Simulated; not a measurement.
Worked example: relaxation of the atoms of TiHg (P4/mmm, lowered to P4mm by moving one atom; 2 atoms in the cell) in the unnamed code.

Method: LDA (PW92), default PAW files made with PBE (plane waves; the unnamed code).

The change in words: one atom moved by 0.15 angstrom; relax: default → atoms; relax.f_tol: default → 0.2 eV/Å. Reference geometry:
```
TiHg
1.0
    3.02460     0.00000     0.00000
    0.00000     3.02460     0.00000
    0.00000     0.00000     4.11345
Ti Hg
1 1
Direct
  0.50000   0.50000   0.50000
  0.00000   0.00000   0.00000
```
Moments meant for the start (each program seeds them in its own way; μB, in the order of the atoms Ti Hg): 1.0 0.0.

Reference input (self-consistent single point, DFT, LDA (PW92), plane waves, default PAW files made with PBE): basis.ecutwfc = 420 eV; kpoints.mp_grid.grid = 11 11 8; hamiltonian.xc = lda; hamiltonian.pseudopotentials = {kind: paw} (the program's default PAW files); magnetization.spin_polarized = true; scf.occupations.method = fermi_dirac; scf.occupations.width = 0.1 eV. This run's input differs from it in these lines:

```diff
@@ -7,3 +7,3 @@
   atoms:
-    - { symbol: Ti, position: [0.50000000, 0.50000000, 0.50000000], spin: 1.0 }
+    - { symbol: Ti, position: [0.50000000, 0.50000000, 0.53646600], spin: 1.0 }
     - { symbol: Hg, position: [0.00000000, 0.00000000, 0.00000000] }
@@ -24,2 +24,4 @@
     width: 0.1
+relax:
+  f_tol: 0.2
 output:
```

Output (repeated stretches shortened):

```
   [... SCF lines of the steps left out ...]
relax step   1: F+E_penalty+E_count = -15972.99586465 eV  Δ(F+E_penalty+E_count) = +0.000e0 eV  max|allowed force component| = 6.125e-1 eV/Å  Δτ_max = 0.0000 Å  (11 SCF iters, dr2 threshold 1.00e-4 eV, accepted)
relax step   2: F+E_penalty+E_count = -15973.03371433 eV  Δ(F+E_penalty+E_count) = -3.785e-2 eV  max|allowed force component| = 2.304e-1 eV/Å  Δτ_max = 0.1047 Å  (10 SCF iters, accepted)
relax step   3: F+E_penalty+E_count = -15973.04050961 eV  Δ(F+E_penalty+E_count) = -6.795e-3 eV  max|allowed force component| = 4.379e-3 eV/Å  Δτ_max = 0.0291 Å  (8 SCF iters, accepted)
the relaxation is at rest under the 8 symmetry operations that the run kept from its start: a minimum is not shown …
the relaxation's final electronic state is not compared with the one that a single-point calculation of its input finds at the relaxed geometry …
Magnetization: -0.0000 μB (16.0000 up, 16.0000 down)
Absolute magnetization: 0.0000 μB (∫|ρ↑−ρ↓|, with the PAW one-centre terms)
Spin contamination: 0.0000 ħ² per cell (⟨S²⟩ above its minimum at these occupations)
Per-site moments (μB) at R_I (Å): [(-3.268548058920627e-5, 1.2236399768483945), (-6.981853007422166e-7, 1.2236399768483945)]
   [... lines left out ...]
Free energy (F): -15973.040510 eV
Fermi energy:    15.683618 eV
   [... lines left out ...]
  The stress holds the Pulay correction. Without it, at fixed plane waves, as pw.x and ABINIT print it: P = -9.3704 GPa
--- Relaxed structure (3 steps of the walk, 3 accepted, 0 SCFs on fresh bases) ---
  F+E_penalty+E_count = -15973.04050961 eV   max|allowed force component| = 4.379e-3 eV/Å
  atoms:
    - { symbol: Ti, position: [0.5, 0.5, 0.5180944084625325] }
    - { symbol: Hg, position: [2.547023546458898e-34, 0.0, 0.018371591537467417] }
```

The run converged.  The full log also holds: “iter 9 did not close the SCF: its close was put off for a magnetic moment that had not settled (scf_convergence_deferred on its scf_iter line)”. The full log also holds: “iter 7 did not close the SCF: its close was put off for a magnetic moment that had not settled (scf_convergence_deferred on its scf_iter line)”.

Summary of the result:
```
Item                                                      Value
-----------------------------------------------  --------------
Free energy E − TS (on the zero of these files)  -15973.0405 eV
Fermi level (on the code's own zero)                   15.68 eV
Pressure                                              -9.33 GPa
Largest force (vector length)                        0.004 eV/Å
Size of the cell's spin moment                          0.00 μB
Relaxation steps                                              3
```

The starting cell comes from a database of computed structures (which also holds hypothetical and non-ambient phases and stackings), without a prior relaxation at this level. Its lattice was rescaled by up to half a per cent. For this run, on top of that: one atom moved by 0.15 angstrom. The starting moments vanished: the run ended non-magnetic. The program warned that a starting moment was not kept. The relaxation keeps the symmetry of its start, so its end need not be a minimum. The unnamed code's pressure includes its estimate of the finite-basis (Pulay) stress.

Cost on one core of a shared machine: roughly 80 s.

Keys are those of the unnamed code.
